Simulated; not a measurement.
# Input and output of a self-consistent single point for a (111) slab of Fe (cut from a parent of space group no. 229; 10 atoms in the cell) (unnamed code)

Method of the run: LDA (PW92), PAW files made with PBE (plane waves; the unnamed code).

The input file:

Unnamed-code input:
```yaml
crystal:
  lattice:
    - [4.04895000, 0.00000000, 0.00000000]
    - [2.02447500, 3.50649400, 0.00000000]
    - [0.00000000, 0.00000000, 19.43840000]
  atoms:
    - { symbol: Fe, position: [0.75000000, 0.75000000, 0.35118600], spin: 4.0 }
    - { symbol: Fe, position: [0.41666700, 0.41666700, 0.30866700], spin: 4.0 }
    - { symbol: Fe, position: [0.41666700, 0.41666700, 0.43622400], spin: 4.0 }
    - { symbol: Fe, position: [0.08333300, 0.08333300, 0.39370500], spin: 4.0 }
    - { symbol: Fe, position: [0.08333300, 0.08333300, 0.52126200], spin: 4.0 }
    - { symbol: Fe, position: [0.75000000, 0.75000000, 0.47874300], spin: 4.0 }
    - { symbol: Fe, position: [0.75000000, 0.75000000, 0.60629500], spin: 4.0 }
    - { symbol: Fe, position: [0.41666700, 0.41666700, 0.56378100], spin: 4.0 }
    - { symbol: Fe, position: [0.41666700, 0.41666700, 0.69133300], spin: 4.0 }
    - { symbol: Fe, position: [0.08333300, 0.08333300, 0.64881400], spin: 4.0 }
basis:
  ecutwfc: 30.9 Ry
kpoints:
  mp_grid: { grid: [5, 5, 1] }
hamiltonian:
  xc: lda
  pseudopotentials: { paw: { folder: ./paw }, kind: paw }
magnetization:
  spin_polarized: true
scf:
  occupations: { method: gaussian, width: 0.0147 Ry }
output:
  forces: true
  eigenvalues: true
  stress: true
```

Log, with long lists cut:

```
WARN the atoms were moved onto the symmetric positions of the space group found under crystal.symmetry.tolerance 1.0e-5 (fractional …
WARN dft: RAYON_NUM_THREADS=1 ignored (pool sized by the plan → 1); use --threads N
Pseudopotentials: kind: paw
Pseudopotential: Fe, paw, valence charge 16
Crystal: 10 atoms, lattice volume = 275.979 Å³
Basis set: ecut = 420.4159175005146 eV, 5417 PW (Γ)
Bands: 120, of which v1, the nominal top of the filled ones, is band 80 counted from 1 (79 counted from 0)
Symmetry: 12 space group operations
Space group: P-3m1 (ITA 164), of the structure as read, at distance tolerance 6.5e-5 Å
Magnetic group: BNS 164.85 (UNI 1315), of the structure as read, at distance tolerance 6.5e-5 Å
k-points: 5 of 25
PAW frozen core: Fe, regenerated for the run's functional, and the local potential with it
Initial density: superposition of atomic densities (neutral atoms: chi_scale 0, normalization atom)
Starting moments: Σ|m| = 40 μB on 10 of 10 sites
Initial wavefunctions: pseudopotential atomic-orbital guess
Eigensolver: davidson
Functional: x = slater, c = lda
SCF iter   1: F=—  HF=-44194.788051 eV  |F-HF|=—  |Δ(HF+E_count)|=         —  Δρ=1.11e-1 (↑1.11e-1 ↓7.17e-2)  dr2=3.08e1  dr2_m=1.99e1  M=25.543 μB ∫|m|=25.786 μB  β_m=0.30  ethr=3.10e-3  ⟨swp⟩=12.9  Hψ=6873  notcnv=0  defer=15
Mixer restart at iter 1: flushing history
all-band conjugate gradients solve this SCF's bands
preconditioner: auto → LDOS
spin=Collinear: LDOS preconditioning applied to the charge; magnetization (m = ρ↑ − ρ↓) channel mixes plain (no charge-response kernel on spin).
SCF iter   2: F=—  HF=-44187.441149 eV  |F-HF|=—  |Δ(HF+E_count)|=    7.35e0  Δρ=5.44e-2 (↑4.46e-2 ↓5.44e-2)  dr2=3.27e0  dr2_m=6.00e0  M=26.707 μB ∫|m|=27.034 μB  β_m=0.39  ethr=3.10e-3  ⟨swp⟩=3.5  Hψ=2420  notcnv=0  defer=179
   [... lines left out ...]
iter 14 did not close the SCF: its close was put off for the exchange–correlation potential of the local minority spin (scf_convergence_deferred on its …
SCF iter  14: F=-44192.192344 eV  HF=-44192.192344 eV  |F-HF|=2.98e-9  |Δ(HF+E_count)|=   9.32e-9  Δρ=6.03e-7 (↑5.26e-7 ↓6.03e-7)  dr2=3.31e-9  dr2_m=7.30e-11  M=25.137 μB ∫|m|=25.683 μB  β_m=0.79  ethr=8.20e-12  ⟨swp⟩=12.0  Hψ=6633  notcnv=0
iter 15 met the thresholds in force, and the SCF goes on: an eigenvalue changes by 1.40 meV, over its tolerance of 1.00 meV (output.eigenvalues, Limitations)
SCF iter  15: F=-44192.192343 eV  HF=-44192.192343 eV  |F-HF|=1.43e-9  |Δ(HF+E_count)|=   9.89e-8  Δρ=5.01e-7 (↑1.70e-7 ↓5.01e-7)  dr2=1.34e-9  dr2_m=8.83e-11  M=25.137 μB ∫|m|=25.683 μB  β_m=0.71  ethr=2.07e-12  ⟨swp⟩=3.1  Hψ=3696  notcnv=0
SCF iter  16: F=-44192.192343 eV  HF=-44192.192343 eV  |F-HF|=2.40e-10  |Δ(HF+E_count)|=  5.82e-11  Δρ=1.26e-7 (↑7.75e-8 ↓1.26e-7)  dr2=1.64e-10  dr2_m=3.68e-12  M=25.137 μB ∫|m|=25.683 μB  ethr=1.00e-12  ⟨swp⟩=1.0  Hψ=2442  notcnv=0
SCF 1 converged in 16 iterations: F = -44192.192343 eV  dr2 = 1.64e-10
SCF converged after 16 iterations
an eigenvalue changed by more than its tolerance at an iteration that met the thresholds in force, so the SCF went on 1 time …
Magnetization: 25.1368 μB (92.5684 up, 67.4316 down)
Absolute magnetization: 25.6834 μB (∫|ρ↑−ρ↓|, with the PAW one-centre terms)
Spin contamination: 0.2996 ħ² per cell (⟨S²⟩ above its minimum at these occupations)
Per-site moments (μB) at R_I (Å): [(2.413840549387023, 1.0227753495300003), (2.8311614502619675, 1.0227753495300003), (2.2488431868847663, 1.0227746117997205), (2.509544079998372, 1.0227746117997205), (2.3338574515291275, 1.0227753495300003), [...]
Free energy (F): -44192.192343 eV
Harris-Foulkes:  -44192.192343 eV  (|F-HF|=2.40e-10)
Internal energy: -44191.963015 eV  (E = F + TS)
E sigma→0 (E₀):  -44192.077679 eV
Entropy (-TS):   -0.229329 eV (-22.933 meV/atom)
Fermi energy:    5.095629 eV
--- Per-component energies (eV) ---
  E_band       = -4209.970146
  E_kinetic    = 3290.557374
  E_local      = -196662.021319  (includes V_loc(G=0)·N_el)
  E_nonlocal   = 2957.313004
  E_hartree    = 95438.473055
  E_xc         = -1085.195049
  E_vxc        = -1400.632674  (∫ρ·V_xc dr)
  E_paw        = -13225.282184  (= ΣΔE_a)
  E_vpaw       = -3272.121106  (= ΣTr[D̂ρ^β])
  E_aug_tail   = -0.009566  (compensation charges beyond the density's cutoff)
  E_ewald      = 65090.186307
  E_core_change = 4.015362  (= ΣΔE_core)
  E_smearing   = -0.229329  (= −TS)
  E_closure    = 0.000000  (closes the sum)
  Σ components = -44192.192343   (vs F -44192.192343, Δ=0.00e0)
--- Forces (eV/Å), atoms counted from 1 ---
  atom   1  Fe     0.00000000     0.00000000     0.87191572
  atom   2  Fe    -0.00000000     0.00000000     1.67820273
  atom   3  Fe     0.00000000     0.00000000    -0.21643620
  atom   4  Fe     0.00000000     0.00000000    -0.55066846
  atom   5  Fe     0.00000000     0.00000000     0.20805607
  atom   6  Fe    -0.00000000    -0.00000000    -0.20805607
  atom   7  Fe    -0.00000000    -0.00000000     0.55066846
   [... lines left out ...]
  max |Σ_I F_I| component: 2.22e-16 eV/Å
--- Stress (GPa, compression-positive) ---
      -10.196406       0.000000       0.000000
        0.000000     -10.196406      -0.000000
        0.000000      -0.000000      -8.442260
  P = ⅓ Tr σ = -9.6117 GPa (-96.117 kbar)
  The stress holds the Pulay correction. Without it, at fixed plane waves, as pw.x and ABINIT print it: P = -9.6594 GPa
--- Band table (eV; the first three rows and the last of 10) ---
  k-point 0 ↑: bands = ["-82.4029", "-82.4029", "-82.2717", "-82.2702", "-82.1182", "-82.0729", "-82.0317", "-82.0161", "-81.9620", "-81.9617", "-49.0373", "-49.0357", "-48.7681", "-48.7681", "-48.7681", "-48.7681", "-48.7330", "-48.7330", [...]
  k-point 1 ↑: bands = ["-82.4024", "-82.4024", "-82.2702", "-82.2690", "-82.1126", "-82.0742", "-82.0344", "-82.0194", "-81.9629", "-81.9627", "-49.0388", "-49.0371", "-48.7811", "-48.7794", "-48.7735", "-48.7729", "-48.7341", "-48.7339", [...]
  k-point 2 ↑: bands = ["-82.4017", "-82.4017", "-82.2677", "-82.2672", "-82.0996", "-82.0794", "-82.0394", "-82.0250", "-81.9644", "-81.9642", "-49.0415", "-49.0396", "-48.7989", "-48.7940", "-48.7756", "-48.7699", "-48.7454", "-48.7370", [...]
  k-point 4 ↓: bands = ["-79.4924", "-79.4752", "-79.4530", "-79.4430", "-79.4303", "-79.4296", "-79.2858", "-79.2858", "-79.2634", "-79.2633", "-46.1700", "-46.1616", "-46.1312", "-46.1219", "-46.0981", "-46.0679", "-46.0597", "-46.0011", [...]
```

The run converged in 16 iterations.

The starting cell comes from a database of computed structures (which also holds hypothetical and non-ambient phases and stackings), without a prior relaxation at this level. The slab is cut from that crystal, and its faces are unrelaxed. The magnetic order is the one reached from the typed start; others were not searched systematically. Forces in this geometry exceed 1 eV/Å.

These are the values that this program gave, and no reference: magnetic slabs can end in a higher state.

Cost on one core of a shared machine: roughly 30 s.
